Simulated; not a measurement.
The reference is RbCl in the rock salt structure (space group Fm-3m, No. 225).

```
CELL_PARAMETERS angstrom
      0.00000     3.34891     3.34891
      3.34891     0.00000     3.34891
      3.34891     3.34891     0.00000
ATOMIC_POSITIONS crystal
  Cl 0.00000 0.00000 0.00000
  Rb 0.50000 0.50000 0.50000
```

Cartesian axes are those of the cell as printed.

All numbers come from DFT with PBE, PAW potentials and a 420 eV plane-wave cutoff, no spin-orbit coupling.

Before the change:

| Item | Result |
|---|---|
| Gap character | direct at Γ |
| Pressure | 0.01 GPa |
| Band gap | 4.84 eV |

Modification: the cell is stretched by 0.51 % along z with no lateral relaxation; the atoms relax in the strained cell.

Task: What does the calculation give for the gap character, pressure and band gap after the change?

Result: The gap character is still direct at Γ; the pressure (mean of the normal stresses, compression positive) drops by 0.07 GPa (0.01 GPa → -0.06 GPa); the band gap decreases by 0.02 eV, from 4.84 eV to 4.82 eV.

Whether these cells are dynamically stable was not tested. k-point labels follow each cell's own Brillouin zone.
